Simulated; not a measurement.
The reference is B in a hypothetical four-atom structure (space group Cmce, No. 64), relaxed at zero pressure; boron's known forms at ambient pressure are built of B₁₂ icosahedra instead.

```yaml
crystal:
  lattice:
    - [1.46268, -2.65317, 0.00000]
    - [1.46268, 2.65317, 0.00000]
    - [0.00000, 0.00000, 3.24895]
  atoms:
    - { symbol: B, position: [0.34382, 0.65618, 0.58998] }
    - { symbol: B, position: [0.65618, 0.34382, 0.41002] }
    - { symbol: B, position: [0.84382, 0.15618, 0.91002] }
    - { symbol: B, position: [0.15618, 0.84382, 0.08998] }
```

Cartesian axes are those of the cell as printed.

Calculations: unnamed code, PBEsol, PAW, cutoff 420 eV, scalar-relativistic without spin-orbit coupling.

One change was made to it. Results:

```json
[
 {"quantity": "pressure", "base": "0.0 GPa", "after": "19.8 GPa"},
 {"quantity": "largest internal atomic displacement", "base": "–", "after": "0.003 Å"},
 {"quantity": "shortest interatomic distance", "base": "1.758 Å", "after": "1.723 Å"},
 {"quantity": "energy relative to the base (free energy F)", "base": "0 meV/atom", "after": "+24 meV/atom"}
]
```

Q: Name the change that was made.
A. uniaxial strain ε_zz = −1.02 %
B. isotropic strain −5.92 %
C. isotropic strain +4.48 %
D. isotropic strain −2.16 %

A: D, isotropic strain −2.16 %. For comparison, the energy relative to the base in the other runs: isotropic strain +4.48 % gives +86 meV/atom; uniaxial strain ε_zz = −1.02 % gives +1.4 meV/atom; isotropic strain −5.92 % gives +195 meV/atom.

For a metal this mesh is rough: anisotropic stresses are uncertain by several tenths of a GPa, and small strain energies follow. Each relaxation kept the symmetry of its starting cell; stability was not tested.
